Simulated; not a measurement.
An input (r2SCAN (plane waves to 500 eV, PAW, no spin-orbit coupling)):

Input:
```yaml
crystal:
  lattice:
    - [0, 2.6015658556, 2.6015658556]
    - [2.6015658556, 0, 2.6015658556]
    - [2.6015658556, 2.6015658556, 0]
  atoms:
    - { symbol: S, position: [0, 0, 0] }
    - { symbol: Mg, position: [0.5, 0.5, 0.5] }
basis: { ecutwfc: 500, ecutrho_ratio: 4, xc_grid: 4, fft_grid_basis: typed }
kpoints: { mp_grid: { grid: [11, 11, 11] } }
hamiltonian:
  xc: r2scan
  dispersion: none
  pseudopotentials: { kind: paw }
scf: { occupations: { method: fermi_dirac, width: 0.05 } }
relax: { f_tol: 0.01, max_steps: 60, cell: { stress_tol: 0.02, p_target: 0.3 } }
output: { forces: true, stress: true }
checkpoint: { write: state.ck, write_every: 1000 }
```

Problem. Which symmetry and how many k-points will the program report, and about how many plane waves at Γ?

Solution. Space group Fm-3m (ITA 225) with 48 operations, k-points 56 of 1331, and 893 plane waves at Γ.

Problem. And the cubic lattice constant after the relaxation?

Solution. 5.197 Å, against 5.203 Å at the start.

Load acts through the strain it causes; cell and atoms are relaxed under it. Stability against distortions was not tested. The cell was made from MgS in the rock salt structure (space group Fm-3m, No. 225) by this change: pressure 0.3 GPa.
